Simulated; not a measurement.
Start from Mg2FeH6 (space group Fm-3m, No. 225).

```
Mg2FeH6
1.0
    0.00000     3.17202     3.17202
    3.17202     0.00000     3.17202
    3.17202     3.17202     0.00000
Mg Fe H
2 1 6
Direct
  0.25000   0.25000   0.25000
  0.75000   0.75000   0.75000
  0.00000   0.00000   0.00000
  0.75561   0.24439   0.75561
  0.24439   0.75561   0.24439
  0.75561   0.24439   0.24439
  0.24439   0.75561   0.75561
  0.75561   0.75561   0.24439
  0.24439   0.24439   0.75561
```

Cartesian axes are those of the cell as printed.

The values are results of Kohn–Sham DFT with the PBEsol functional, run with PAW and 420 eV plane waves, without spin-orbit coupling, not measurements.

Before the change:

| Property | Value |
|---|---|
| Pressure | 0.1 kbar |
| Band gap | 1.80 eV |
| Space group | Fm-3m (No. 225) |

Perturbation: uniaxial strain ε_xx = +1.02 %, all other strain components held at zero; the atoms relax in the strained cell.

Question: Predict the new pressure.

Answer: The pressure decreases by 8.4 kbar (0.1 kbar → -8.3 kbar).

Question: Estimate the effect on the band gap.

Answer: The band gap falls by 0.03 eV, from 1.80 eV to 1.77 eV.

Question: Estimate the effect on the space group.

Answer: The space group changes from Fm-3m (No. 225) to I4/mmm (No. 139).

Question: What does the calculation give for the gap character after the change?

Answer: The gap character is direct at X.

Relaxations can't break the symmetry they start with, and stability was not tested. Starting moments died away in a run here; a magnetic solution may still exist. No spin polarisation for Mg2FeH6. k-point labels follow each cell's own Brillouin zone.
